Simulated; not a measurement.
Reference: Li₂S (Fm-3m), PBEsol, rigid bands (plane waves, PAW, scalar-relativistic); geometry: cell and atoms relaxed with PBEsol.

```yaml
crystal:
  lattice:
    - [0.00000, 2.82744, 2.82744]
    - [2.82744, 0.00000, 2.82744]
    - [2.82744, 2.82744, 0.00000]
  atoms:
    - { symbol: Li, position: [0.75000, 0.75000, 0.75000] }
    - { symbol: Li, position: [0.25000, 0.25000, 0.25000] }
    - { symbol: S, position: [0.00000, 0.00000, 0.00000] }
```

The band gap is 3.20 eV and the electron conductivity mass is 0.40 mₑ. The Seebeck coefficient, n-type 1e19 cm⁻³ is -278 μV/K.

Replace Li by Na on the same sites and relax. What happens?

Na2S (Fm-3m): volume per atom 15.1 to 22.9 Å³; band gap falls (3.20 eV to 2.43 eV); electron conductivity mass falls (0.40 mₑ to 0.29 mₑ); Seebeck coefficient, n-type 1e19 cm⁻³ falls in size (-278 μV/K to -151 μV/K).

Swap S for Se, keeping the structure type. How do these values move?

Li₂Se (Fm-3m): volume per atom 15.1 to 17.5 Å³; band gap falls (3.20 eV to 2.82 eV); electron conductivity mass falls (0.40 mₑ to 0.38 mₑ); Seebeck coefficient, n-type 1e19 cm⁻³ stays about the same (-278 μV/K to -271 μV/K).

Swap Li for Rb, keeping the structure type. How do these values move?

Rb$_{2}$S (Fm-3m): volume per atom 15.1 to 37.7 Å³; band gap falls (3.20 eV to 2.00 eV); electron conductivity mass falls (0.40 mₑ to 0.34 mₑ); Seebeck coefficient, n-type 1e19 cm⁻³ falls in size (-278 μV/K to -169 μV/K).

Moves up to 5 % count as about the same. Masses are for dilute carriers at 300 K, harmonic means over directions unless an axis is named. Seebeck coefficients are for the stated density at 300 K, with one relaxation time for all states and whether or not that doping can be reached. Spin-orbit coupling is left out.

Formula and space group known from diffraction (Crystallography Open Database), not checked to be the room-temperature form: Li2S (Fm-3m), Li2Se (Fm-3m), Na2S (Fm-3m), Rb2S (Fm-3m).
